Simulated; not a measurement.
MgSe (F-43m, No. 216, 2 atoms in the cell; start mp-13031; a measured phase of this formula has another space group), treated with r²SCAN (PAW).

Run with plane-wave cutoff 560 eV, 10×10×10 k mesh, Fermi–Dirac smearing 0.01 eV, scalar-relativistic PAW data made under PBE.

Cell (relaxed with PBEsol):

```cif
data_Mg4Se4
_chemical_formula_sum 'Mg4 Se4'
_space_group_name_H-M_alt 'F-43m'
_space_group_IT_number 216
_space_group_name_Hall 'F -4 2 3'
_cell_length_a 5.93709
_cell_length_b 5.93709
_cell_length_c 5.93709
_cell_angle_alpha 90.000
_cell_angle_beta 90.000
_cell_angle_gamma 90.000
loop_
_atom_site_label
_atom_site_type_symbol
_atom_site_symmetry_multiplicity
_atom_site_Wyckoff_symbol
_atom_site_fract_x
_atom_site_fract_y
_atom_site_fract_z
_atom_site_occupancy
Mg1 Mg 4 a 0.00000 0.00000 0.00000 1
Se1 Se 4 c 0.25000 0.25000 0.25000 1
```
(The calculation used a cell of 2 atoms; values per cell refer to that cell.)

**Question.** Give the computed band gap.

**Answer.** 
* **band gap**: 3.36 eV (direct)

Note: cell and atoms aren't relaxed at this level (pressure 0.2 GPa).

Spin–orbit coupling is not included.

Computed values are for the static lattice.

A start named mp-… is a Materials Project structure, which need not be a measured phase.
